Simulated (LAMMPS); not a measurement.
MD from the melt across the composition of Al (fcc) with a share x of Al sites Cu; each row has its own temperature.

Level of theory: classical MD, pair style adp, file AlCu.adp; code LAMMPS. This potential was fitted mainly to crystals, and melts lie outside its safe range: the real alloys are ordinary, fast-diffusing liquids at all these temperatures, so the sluggish motion and the dense packing at middling x are the potential's, not the alloy's.

```json
[
 {"x": "0.1", "volume": "17.397 ± 0.004 Å³/atom", "state": "liquid", "enthalpy": "-3.0318 ± 0.0007 eV/atom", "self-diffusion coefficient of Cu (not corrected for cell size)": "(7.0 ± 0.2) × 10^-6 cm²/s", "T (K)": "1120"},
 {"x": "0.25", "volume": "15.51 ± 0.01 Å³/atom", "state": "liquid", "enthalpy": "-3.146 ± 0.002 eV/atom", "self-diffusion coefficient of Cu (not corrected for cell size)": "-", "T (K)": "1190"},
 {"x": "0.5", "volume": "12.88 ± 0.03 Å³/atom", "state": "slow or partial motion within 60 ps, no clear phase", "enthalpy": "-3.296 ± 0.003 eV/atom", "self-diffusion coefficient of Cu (not corrected for cell size)": "-", "T (K)": "1320"},
 {"x": "0.75", "volume": "12.876 ± 0.007 Å³/atom", "state": "liquid", "enthalpy": "-3.203 ± 0.001 eV/atom", "self-diffusion coefficient of Cu (not corrected for cell size)": "(4.5 ± 0.1) × 10^-6 cm²/s", "T (K)": "1440"},
 {"x": "0.9", "volume": "13.480 ± 0.008 Å³/atom", "state": "liquid", "enthalpy": "-3.055 ± 0.001 eV/atom", "self-diffusion coefficient of Cu (not corrected for cell size)": "(2.27 ± 0.03) × 10^-5 cm²/s", "T (K)": "1510"}
]
```

Caution (rows 0.1; 0.25; 0.75; 0.9): a run this short can hold a crystal over, or a liquid under, the potential's own melting point, which these runs don't give.

Caution (rows 0.25; 0.5): enthalpy drifts during the constant-pressure average: a transition or slow ageing; fluctuation values are void.

States go by the mean squared displacement: a species diffuses where it passes 1.5 Å², still rises and gives D over 1e-6 cm²/s; a crystal has left its structure where atoms lie 0.35 Å off their sites on average or a cubic box changes its shape by 3 %, or the axial ratios of another lie 8 % off the starting cell's, which the potential's own relaxation can also do.

Errors of D are the spread over four groups of atoms in one short run; a floor of about 5 %, a picked value, is safer.

Errors shown are sampling errors alone.
